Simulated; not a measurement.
Li, alloy series

Base system: Li in the bcc (W type) structure (space group Im-3m, No. 229; a = 3.435 Å).

The other end (x = 1) is K in the bcc (W type) structure (space group Im-3m, No. 229): 73.57 Å³/atom, gap zero.

K replaces a fraction x of Li; each row is one arrangement (x, atoms in the cell, starting space group or random), fully relaxed.

All numbers come from plane-wave PAW DFT at the PBE level (unnamed code 420 eV), no SOC, earlier PAW set.

Candidates:
(a) x(K) = 0.25, 4 atoms, P2/m
(b) x(K) = 0.5, 4 atoms, Cmme
(c) x(K) = 0.75, 4 atoms, R-3m

Notes on the quantities. deviation of the volume from the linear: Vegard-type) interpolation.

Question: Order them by deviation of the volume from the linear, lowest first.

Answer: (a) x(K) = 0.25, 4 atoms, P2/m (-5.6 %), (b) x(K) = 0.5, 4 atoms, Cmme (-4.8 %), (c) x(K) = 0.75, 4 atoms, R-3m (-1.7 %)

These are small ordered cells, not random alloys; other orderings at the same x differ. No phonon test of stability was made. Under x(K) = 0.25, 4 atoms, P2/m and x(K) = 0.5, 4 atoms, Cmme the cell changed shape so far that it is another structure.
